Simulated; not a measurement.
Starting geometry of a relaxation of a model of amorphous Ti₂₀O₄₂Si, as a machine-learned potential (CHGNet) left it. It is a model cell: composition and starting density were chosen by hand, and all elements were melted together.

```yaml
crystal:
  lattice:
    - [9.20551, 0.00000, 0.00000]
    - [0.00000, 9.20551, 0.00000]
    - [0.00000, 0.00000, 9.20551]
  atoms:
    - { symbol: Ti, position: [0.60204, 0.72426, 0.62346] }
    - { symbol: Ti, position: [0.96490, 0.44480, 0.30742] }
    - { symbol: Ti, position: [0.26385, 0.25342, 0.71171] }
    - { symbol: Ti, position: [0.87590, 0.61795, 0.03029] }
    - { symbol: Ti, position: [0.26123, 0.76940, 0.83832] }
    - { symbol: Ti, position: [0.60472, 0.08233, 0.67024] }
    - { symbol: Ti, position: [0.25007, 0.67057, 0.17592] }
    - { symbol: Ti, position: [0.90544, 0.82426, 0.33099] }
    - { symbol: Ti, position: [0.02458, 0.03287, 0.65023] }
    - { symbol: Ti, position: [0.02223, 0.32354, 0.91460] }
    - { symbol: Ti, position: [0.53168, 0.74942, 0.99696] }
    - { symbol: Ti, position: [0.26441, 0.60065, 0.55154] }
    - { symbol: Ti, position: [0.02677, 0.91932, 0.02368] }
    - { symbol: Ti, position: [0.51966, 0.09448, 0.97841] }
    - { symbol: Ti, position: [0.21335, 0.02655, 0.36091] }
    - { symbol: Ti, position: [0.84081, 0.17723, 0.16017] }
    - { symbol: Ti, position: [0.94084, 0.56387, 0.65036] }
    - { symbol: Ti, position: [0.59085, 0.94986, 0.31679] }
    - { symbol: Ti, position: [0.77452, 0.26226, 0.49243] }
    - { symbol: Ti, position: [0.58858, 0.55683, 0.29625] }
    - { symbol: O, position: [0.20699, 0.35779, 0.88936] }
    - { symbol: O, position: [0.81259, 0.69910, 0.59736] }
    - { symbol: O, position: [0.86858, 0.80525, 0.97197] }
    - { symbol: O, position: [0.47739, 0.39817, 0.26686] }
    - { symbol: O, position: [0.39705, 0.97171, 0.36260] }
    - { symbol: O, position: [0.70959, 0.78132, 0.34161] }
    - { symbol: O, position: [0.05383, 0.50886, 0.47682] }
    - { symbol: O, position: [0.21685, 0.46637, 0.18069] }
    - { symbol: O, position: [0.98904, 0.13446, 0.01206] }
    - { symbol: O, position: [0.43038, 0.15880, 0.77823] }
    - { symbol: O, position: [0.61967, 0.70908, 0.82053] }
    - { symbol: O, position: [0.69683, 0.11297, 0.32838] }
    - { symbol: O, position: [0.92777, 0.51065, 0.85894] }
    - { symbol: O, position: [0.37626, 0.73108, 0.66617] }
    - { symbol: O, position: [0.52689, 0.59394, 0.48497] }
    - { symbol: O, position: [0.45157, 0.69520, 0.19999] }
    - { symbol: O, position: [0.36907, 0.63576, 0.95453] }
    - { symbol: O, position: [0.20523, 0.09455, 0.57160] }
    - { symbol: O, position: [0.59054, 0.24838, 0.56026] }
    - { symbol: O, position: [0.04420, 0.21996, 0.73660] }
    - { symbol: O, position: [0.57351, 0.93668, 0.11331] }
    - { symbol: O, position: [0.68050, 0.21144, 0.06145] }
    - { symbol: O, position: [0.93904, 0.24545, 0.34179] }
    - { symbol: O, position: [0.68672, 0.60694, 0.08961] }
    - { symbol: O, position: [0.82714, 0.09323, 0.60515] }
    - { symbol: O, position: [0.02680, 0.91975, 0.46395] }
    - { symbol: O, position: [0.30499, 0.40658, 0.60199] }
    - { symbol: O, position: [0.23574, 0.21386, 0.30057] }
    - { symbol: O, position: [0.66863, 0.04139, 0.84742] }
    - { symbol: O, position: [0.12855, 0.65333, 0.69771] }
    - { symbol: O, position: [0.96578, 0.65617, 0.22713] }
    - { symbol: O, position: [0.93185, 0.39090, 0.10244] }
    - { symbol: O, position: [0.09268, 0.93003, 0.81437] }
    - { symbol: O, position: [0.76582, 0.45792, 0.34714] }
    - { symbol: O, position: [0.38731, 0.22080, 0.06635] }
    - { symbol: O, position: [0.12857, 0.72619, 0.00520] }
    - { symbol: O, position: [0.23792, 0.69168, 0.37575] }
    - { symbol: O, position: [0.58595, 0.91430, 0.56051] }
    - { symbol: O, position: [0.88828, 0.96510, 0.19382] }
    - { symbol: O, position: [0.16101, 0.91427, 0.19141] }
    - { symbol: O, position: [0.83871, 0.39460, 0.61995] }
    - { symbol: O, position: [0.39595, 0.90407, 0.91725] }
    - { symbol: Si, position: [0.33003, 0.32436, 0.19779] }
```

Method: PBE, scalar-relativistic without spin-orbit coupling (plane waves to 420 eV, PAW). Sampling: the zone centre alone; Fermi-Dirac width 0.02 eV; no spin polarisation. The cell may change its volume and shape.

Neighbours within Ti-Ti 3.12 Å, Ti-O 2.52 Å, Ti-Si 2.78 Å, O-O 1.58 Å, O-Si 2.12 Å, Si-Si 2.60 Å count as bonded. Two cations that share two anions don't count as bonded, nor two that share one unless they lie closer than Ti-Ti 3.04 Å, Ti-Si 2.71 Å, Si-Si 2.38 Å.

**Question.** What does the relaxation do?

**Answer.** The energy falls by 12 meV/atom in 21 steps, and the largest force component goes from 0.39 to 0.008 eV/Å. The run converged. The volume changes by +1.0 %, to 788.1 Å³ (the energy change holds a step of up to some meV/atom where a fresh plane-wave basis is taken at the new cell). Stress components of up to 0.0 GPa stay. Mean coordination at one set of cut-offs (metal atoms count anions alone where O, N, F or Cl are present): Ti 5.40 to 5.30, O 2.67 to 2.62, Si 4.00 to 4.00.

**Question.** Which 6 atoms move most, and how (Å, apart from the cell's own change and a common shift)?

**Answer.** 
```csv
atom,dx,dy,dz
O26,0.26,0.29,0.00
O60,-0.22,-0.10,0.28
Ti8,0.25,0.18,-0.20
O56,0.25,0.24,0.04
O37,0.09,-0.15,-0.29
O35,0.19,0.14,-0.12
```
